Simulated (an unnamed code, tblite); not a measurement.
Enthalpy of formation of CsCl-type CsCl: levels of theory against measurement

Reference value: -2.295 eV/atom (measured, 298 K, copied from a table, unchecked, not corrected to a static lattice; as tabulated in NASA TM-4513).

**Question.** What do IPEA1-xTB, LDA, PBE, PBE-D4, HSE06 give, and how far is each from the reference?

**Answer.** 
| level (code) | value (eV/atom) | difference (eV/atom) |
|---|---|---|
| IPEA1-xTB (tblite) | -1.626 ± 0.2 | +0.669 |
| LDA (unnamed code) | -2.174 | +0.121 |
| PBE (unnamed code) | -1.963 | +0.332 |
| PBE-D4 (unnamed code) | -2.067 | +0.228 |
| HSE06 (unnamed code) | -2.059 | +0.236 |

Leaving aside IPEA1-xTB (doubt noted below): Closest of the ranked levels: LDA (+0.121 eV/atom). Farthest off among them: PBE (+0.332 eV/atom). Every level misses the reference by more than 0.05 eV/atom. Even the nearest is off by 0.121 eV/atom. All 4 levels lie above the reference.

The measured value isn't corrected to a static lattice, so vibrations enter the comparison.  A ± on a computed value is a rough bar: the spread of its extrapolation, a floor set from checks against published values, or a statistical error. Density-functional levels without +SOC have no spin–orbit coupling, which shifts binding energies of heavy elements. IPEA1-xTB: this parameter set was refitted to ionisation energies, not structures, and its relaxed cell of the reference metal Cs lies far from the real one, so its formation enthalpy is doubtful. IPEA1-xTB: the run uses a supercell at the zone centre in place of a k mesh. HSE06: exact exchange on metals is sensitive to the k mesh and can open a false gap. Each level is taken at its own relaxed cell. The unnamed code's density-functional and Hartree–Fock values are scalar-relativistic unless marked +SOC, with PAW data made under PBE.

Differences are worked out from the printed values.

The unnamed code is an electronic-structure program.
